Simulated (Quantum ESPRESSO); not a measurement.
**A self-consistent single point of Ga2O3 (C2/m, 10 atoms in the cell) with Quantum ESPRESSO**

Computed with PBEsol, PseudoDojo standard norm-conserving (PBESOL) pseudopotentials (plane waves; Quantum ESPRESSO).

This input was run:

```fortran
&CONTROL
   calculation = 'scf'
   prefix = 'run'
   outdir = './work'
   pseudo_dir = './'
   tprnfor = .true.
   tstress = .true.
/
&SYSTEM
   ibrav = 0
   nat = 10
   ntyp = 2
   ecutwfc = 85
   occupations = 'smearing'
   smearing = 'gauss'
   degauss = 0.00147
/
&ELECTRONS
   conv_thr = 1.0d-10
   mixing_beta = 0.3
/
ATOMIC_SPECIES
Ga    69.7230  Ga.upf
O     15.9990  O.upf
ATOMIC_POSITIONS {crystal}
Ga    0.34116000    0.34116000    0.68527000
Ga    0.65884000    0.65884000    0.31473000
Ga    0.90953000    0.90953000    0.20521000
Ga    0.09047000    0.09047000    0.79479000
O     0.50353000    0.50353000    0.74334000
O     0.49647000    0.49647000    0.25666000
O     0.82663000    0.82663000    0.43677000
O     0.17337000    0.17337000    0.56323000
O     0.16450000    0.16450000    0.10915000
O     0.83550000    0.83550000    0.89085000
K_POINTS {automatic}
5 5 3  1 1 1
CELL_PARAMETERS {angstrom}
   6.08067500    -1.50900400     0.00000000
   6.08067500     1.50900400     0.00000000
  -1.37070100     0.00000000     5.59554200
```

Log, with long lists cut:

```
     Message from routine setup:
     using ibrav=0 with symmetry is DISCOURAGED, use correct ibrav instead
     G-vector sticks info
     --------------------
     sticks:   dense  smooth     PW     G-vecs:    dense   smooth      PW
     Sum        1767    1767    545                73391    73391   12271

     bravais-lattice index     =            0
     lattice parameter (alat)  =      11.8394  a.u.
     unit-cell volume          =     692.9644 (a.u.)^3
     number of atoms/cell      =           10
     number of atomic types    =            2
     number of electrons       =        88.00
     number of Kohn-Sham states=           53
     kinetic-energy cutoff     =      85.0000  Ry
     charge density cutoff     =     340.0000  Ry
     scf convergence threshold =      1.0E-10
     mixing beta               =       0.3000
     number of iterations used =            8  plain     mixing
     Exchange-correlation= PBESOL
                           (   1   4  10   8   0   0   0)

     crystal axes: (cart. coord. in units of alat)
               a(1) = (   0.970560  -0.240858   0.000000 )
               a(2) = (   0.970560   0.240858   0.000000 )
               a(3) = (  -0.218783   0.000000   0.893126 )

     reciprocal axes: (cart. coord. in units 2 pi/alat)
               b(1) = (  0.515166 -2.075912  0.126197 )
               b(2) = (  0.515166  2.075912  0.126197 )
               b(3) = ( -0.000000  0.000000  1.119662 )

     ./Ga.upf
     Pseudo is Norm-conserving + core correction, Zval = 13.0
     Using radial grid of 1902 points,  6 beta functions with:

     ./O.upf
     Pseudo is Norm-conserving + core correction, Zval =  6.0
     Using radial grid of  936 points,  5 beta functions with:

     atomic species   valence    mass     pseudopotential
     Ga               13.00    69.72300     Ga( 1.00)
     O                 6.00    15.99900     O ( 1.00)

      4 Sym. Ops., with inversion, found

   Cartesian axes

     site n.     atom                  positions (alat units)
         1        Ga     tau(   1) = (   0.5123073   0.0000000   0.6120327  )
         2        Ga     tau(   2) = (   1.2100304   0.0000000   0.2810937  )
         3        Ga     tau(   3) = (   1.7206111   0.0000000   0.1832785  )
         4        Ga     tau(   4) = (   0.0017267   0.0000000   0.7098479  )
         5        O      tau(   5) = (   0.8147824   0.0000000   0.6638966  )
         6        O      tau(   6) = (   0.9075554   0.0000000   0.2292298  )
         7        O      tau(   7) = (   1.5090308   0.0000000   0.3900908  )
         8        O      tau(   8) = (   0.2133070   0.0000000   0.5030356  )
         9        O      tau(   9) = (   0.2954342   0.0000000   0.0974847  )
        10        O      tau(  10) = (   1.4269036   0.0000000   0.7956416  )

     number of k points=    24  Gaussian smearing, width (Ry)=  0.0015
                       cart. coord. in units 2pi/alat
        k(    1) = (   0.1030333   0.0000000   0.2118497), wk =   0.0533333
        k(    2) = (   0.1030333   0.0000000  -0.5345918), wk =   0.0533333
        k(    3) = (   0.1030333   0.0000000  -0.1613711), wk =   0.0533333
   [... 21 lines left out ...]

     Dense  grid:    73391 G-vectors     FFT dimensions: (  72,  72,  64)

     Initial potential from superposition of free atoms

     starting charge      87.9902, renormalised to      88.0000

     Self-consistent Calculation

     iteration #  1     ecut=    85.00 Ry     beta= 0.30
     Davidson diagonalization with overlap
     ethr =  1.00E-02,  avg # of iterations =  3.1

     total energy              =    -808.79562477 Ry
     estimated scf accuracy    <       2.09721271 Ry

     iteration #  2     ecut=    85.00 Ry     beta= 0.30
     Davidson diagonalization with overlap
     ethr =  2.38E-03,  avg # of iterations =  2.0

     total energy              =    -809.04973766 Ry
     estimated scf accuracy    <       0.12502736 Ry

     iteration #  3     ecut=    85.00 Ry     beta= 0.30
     Davidson diagonalization with overlap
     ethr =  1.42E-04,  avg # of iterations =  4.8

     total energy              =    -809.06206919 Ry
     estimated scf accuracy    <       0.02677399 Ry

   [... 8 blocks of this kind left out ...]

     iteration # 12     ecut=    85.00 Ry     beta= 0.30
     Davidson diagonalization with overlap
     ethr =  3.13E-12,  avg # of iterations =  2.0

     total energy              =    -809.06315039 Ry
     estimated scf accuracy    <          2.4E-10 Ry

     iteration # 13     ecut=    85.00 Ry     beta= 0.30
     Davidson diagonalization with overlap
     ethr =  2.76E-13,  avg # of iterations =  2.0

     End of self-consistent calculation

          k = 0.1030 0.0000 0.2118 (  9164 PWs)   bands (ev):

    -9.7276  -8.7805  -8.6005  -8.3085  -7.9897  -7.8974  -3.8628  -3.8231
    -3.8145  -3.7671  -3.6976  -3.6370  -3.6174  -3.5938  -3.5582  -3.4438
    -3.4295  -3.4149  -3.3839  -3.3436  -3.3291  -3.3201  -3.2871  -3.2065
    -3.1649  -2.7071   2.0662   3.1884   4.1411   5.1276   5.7546   6.2726
     6.6242   6.8625   7.1649   7.2042   7.4108   7.5259   7.9743   8.3393
     8.4999   8.5598   8.6410   9.0506  12.3867  15.1117  15.7046  16.0646
    17.0089  17.7282  18.3860  19.0295  20.7949

          k = 0.1030 0.0000-0.5346 (  9213 PWs)   bands (ev):

    -9.5150  -9.0177  -8.5997  -8.2862  -8.0630  -7.8869  -3.8250  -3.8247
    -3.8190  -3.8061  -3.7430  -3.7334  -3.5724  -3.5612  -3.5333  -3.4915
    -3.4892  -3.4353  -3.3980  -3.3632  -3.3421  -3.2950  -3.2853  -3.1785
    -3.0617  -2.6309   2.9456   3.2319   3.9923   4.7329   5.8490   6.3962
     6.5343   6.8436   6.8694   7.1105   7.2039   7.6373   7.7371   7.8205
     8.4641   8.5135   8.6633   8.9324  14.0601  14.2486  15.9208  16.4250
    16.8833  17.0084  19.0625  19.1590  20.8821

   [... 22 blocks of this kind left out ...]

     the Fermi energy is     9.4775 ev

!    total energy              =    -809.06315039 Ry
     estimated scf accuracy    <          1.0E-11 Ry
     smearing contrib. (-TS)   =      -0.00000000 Ry
     internal energy E=F+TS    =    -809.06315039 Ry

     The total energy is F=E-TS. E is the sum of the following terms:
     one-electron contribution =    -251.81880806 Ry
     hartree contribution      =     207.69279355 Ry
     xc contribution           =    -216.17332943 Ry
     ewald contribution        =    -548.76380645 Ry

     convergence has been achieved in  13 iterations

     Forces acting on atoms (cartesian axes, Ry/au):

     atom    1 type  1   force =     0.00087733    0.00000000   -0.00023126
     atom    2 type  1   force =    -0.00087733   -0.00000000    0.00023126
     atom    3 type  1   force =    -0.00072540   -0.00000000    0.00009547
     atom    4 type  1   force =     0.00072540    0.00000000   -0.00009547
     atom    5 type  2   force =    -0.00308696    0.00000000   -0.00153832
     atom    6 type  2   force =     0.00308696    0.00000000    0.00153832
     atom    7 type  2   force =     0.00000431    0.00000000    0.00240524
     atom    8 type  2   force =    -0.00000431    0.00000000   -0.00240524
     atom    9 type  2   force =     0.00709200   -0.00000000    0.00183378
     atom   10 type  2   force =    -0.00709200    0.00000000   -0.00183378

     Total force =     0.012058     Total SCF correction =     0.000005

          total   stress  (Ry/bohr**3)                   (kbar)     P=       57.78
   0.00037508  -0.00000000   0.00000851           55.18       -0.00        1.25
  -0.00000000   0.00042293   0.00000000           -0.00       62.21        0.00
   0.00000851  -0.00000000   0.00038044            1.25       -0.00       55.96

   JOB DONE.
```

The run converged in 13 iterations.

The starting cell comes from a database of computed structures (which also holds hypothetical and non-ambient phases and stackings), without a prior relaxation at this level. Its lattice was rescaled by a random factor within 2.5 % of one. With a pressure of about 6 GPa the cell is away from its equilibrium volume at this level.

Cost on one core of a shared machine: roughly 4 min.
